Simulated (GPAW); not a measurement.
Band structure of NbAu₂ (P1, 3 atoms in the cell).

```yaml
crystal:
  lattice:
    - [4.67647, 0.00000, 0.00000]
    - [-2.33824, 4.04994, 0.00000]
    - [0.00000, 0.00000, 2.74310]
  atoms:
    - { symbol: Nb, position: [0.00929, 0.01657, 0.99113] }
    - { symbol: Au, position: [0.66379, 0.32103, 0.49230] }
    - { symbol: Au, position: [0.32692, 0.66241, 0.51656] }
```

Method of the run: PBEsol, GPAW PAW datasets PBEsol (made by gpaw-setup) (plane waves; GPAW 25.7.0).

Settings: mode = pw; ecut = 600 eV; xc = PBEsol; kpts = 5 5 7; mesh shift (steps) = 0 0 0; occupations.name = fermi-dirac; occupations.width = 0.136 eV; nbands = -9; convergence.density = 1e-05 e/electron; convergence.energy = 1e-05 eV/electron; symmetry.symmorphic = false; symmetry.tolerance = 0.0005; maxiter = 100; bandpath_npoints = 40.

The starting cell comes from a database of computed structures (which also holds hypothetical and non-ambient phases and stackings), without a prior relaxation at this level. Its atoms were displaced at random from the sites of space group no. 191. Spin-orbit coupling is off. Spin polarisation is off.

Levels in eV from the Fermi level, bands 15 to 21:
| point | 15 | 16 | 17 | 18 | 19 | 20 | 21 |
|---|---|---|---|---|---|---|---|
| Γ | -3.28 | -2.48 | -2.22 | -2.14 | 2.61 | 2.64 | 2.66 |
| M | -3.11 | -2.87 | -2.34 | -0.79 | 0.46 | 0.62 | 2.34 |
| K | -3.68 | -3.03 | -2.98 | -2.05 | 0.43 | 0.49 | 2.54 |
| A | -1.89 | -0.06 | -0.03 | 0.37 | 1.49 | 1.55 | 5.57 |
| L | -2.39 | -1.09 | -0.91 | 0.39 | 0.88 | 1.21 | 2.44 |
| H | -1.09 | -1.06 | -0.87 | -0.84 | 1.33 | 2.73 | 3.55 |

Bands cross the Fermi level along this path, so the cell is metallic at this level.
